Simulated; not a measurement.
A self-consistent single point of BaPb (Cm, 4 atoms in the cell) with the unnamed code.

Level of theory: PBEsol, default PAW files made with PBE (plane waves; the unnamed code).

```xyz
4
Lattice="2.7021 -6.4133 0.0000 2.7021 6.4133 0.0000 0.0000 0.0000 4.9094" Properties=species:S:1:pos:R:3 pbc="T T T"
Ba     2.7021    -4.7070     3.7320
Ba     2.7021     4.7070     1.2273
Pb     2.7021    -0.9880     3.6820
Pb     2.7021     0.9880     1.2273
```

Reference input (self-consistent single point, DFT, PBEsol, plane waves, default PAW files made with PBE): basis.ecutwfc = 30.9 Ry; kpoints.mp_grid.grid = 5 5 5; hamiltonian.xc = pbesol; hamiltonian.pseudopotentials = {kind: paw} (the program's default PAW files); scf.occupations.method = fermi_dirac; scf.occupations.width = 0.0073 Ry. This run's input differs from it in these lines:

Unnamed-code input:
```diff
@@ -14,3 +14,3 @@
 kpoints:
-  mp_grid: { grid: [5, 5, 5] }
+  mp_grid: { grid: [8, 8, 8] }
 hamiltonian:
@@ -19,3 +19,3 @@
 scf:
-  occupations: { method: fermi_dirac, width: 0.0073 Ry }
+  occupations: { method: fermi_dirac, width: 0.0007 Ry }
 output:
```

Output (repeated stretches shortened):

```
SCF iter   1: F=—  HF=-35237.561738 eV  |F-HF|=—  |Δ(HF+E_count)|=         —  Δρ=1.91e-3  dr2=1.46e-2  ethr=1.77e-3  ⟨swp⟩=10.5  Hψ=25505  notcnv=0
all-band conjugate gradients solve this SCF's bands
preconditioner: auto → Kerker (q_TF=auto, 2.209 Å⁻¹)
SCF iter   2: F=—  HF=-35237.556147 eV  |F-HF|=—  |Δ(HF+E_count)|=   5.59e-3  Δρ=1.27e-3  dr2=7.49e-3  ethr=3.04e-5  ⟨swp⟩=2.9  Hψ=7670  notcnv=0  defer=95
   [... lines left out ...]
SCF iter   4: F=—  HF=-35237.554322 eV  |F-HF|=—  |Δ(HF+E_count)|=   1.62e-4  Δρ=1.71e-4  dr2=1.42e-4  ethr=1.29e-6  ⟨swp⟩=2.0  Hψ=8167  notcnv=0  defer=95
SCF iter   5: F=—  HF=-35237.554298 eV  |F-HF|=—  |Δ(HF+E_count)|=   2.33e-5  Δρ=9.68e-5  dr2=4.16e-5  ethr=2.96e-7  ⟨swp⟩=2.0  Hψ=4821  notcnv=0  defer=95
SCF iter   6: F=—  HF=-35237.554317 eV  |F-HF|=—  |Δ(HF+E_count)|=   1.92e-5  Δρ=2.44e-5  dr2=2.93e-6  ethr=8.66e-8  ⟨swp⟩=2.1  Hψ=5424  notcnv=0  defer=95
SCF iter   7: F=-35237.554317 eV  HF=-35237.554317 eV  |F-HF|=4.46e-8  |Δ(HF+E_count)|=   4.90e-7  Δρ=4.13e-6  dr2=9.84e-8  ethr=2.08e-10  ⟨swp⟩=8.1  Hψ=26927  notcnv=0
SCF 1 converged in 7 iterations: F = -35237.554317 eV  dr2 = 9.84e-8
Free energy (F): -35237.554317 eV
Internal energy: -35237.553979 eV  (E = F + TS)
E sigma→0 (E₀):  -35237.554148 eV
Entropy (-TS):   -0.000338 eV (-0.084 meV/atom)
Fermi energy:    8.072561 eV
--- Forces (eV/Å), atoms counted from 1 ---
  atom   1  Ba     0.00000000    -0.05623371    -0.08554586
  atom   2  Ba     0.00000000     0.05760014     0.02583135
  atom   3  Pb     0.00000000    -0.00180147     0.00195185
  atom   4  Pb     0.00000000     0.00043605     0.05776351
--- Stress (GPa, compression-positive) ---
       -1.628080      -0.000000      -0.000000
       -0.000000      -1.336872      -0.048317
       -0.000000      -0.048317      -1.772323
  P = ⅓ Tr σ = -1.5791 GPa (-15.791 kbar)
  The stress holds the Pulay correction. Without it, at fixed plane waves, as pw.x and ABINIT print it: P = -1.5860 GPa
```

The run converged in 7 iterations. Against the reference run the free energy goes up by 7.5 meV/atom, the pressure goes from -1.49 to -1.58 GPa, the zz stress (positive for compression) from -1.46 to -1.77 GPa and the largest force from 0.096 to 0.102 eV/Å. The k-mesh and the smearing width change together, so these numerical shifts can't be put down to either alone.

The starting cell comes from a database of computed structures (which also holds hypothetical and non-ambient phases and stackings), without a prior relaxation at this level. Its lattice was rescaled by up to half a per cent. One atom was moved a little off its site on purpose. The unnamed code's pressure includes its estimate of the finite-basis (Pulay) stress.

Cost on one core of a shared machine: roughly 70 s.
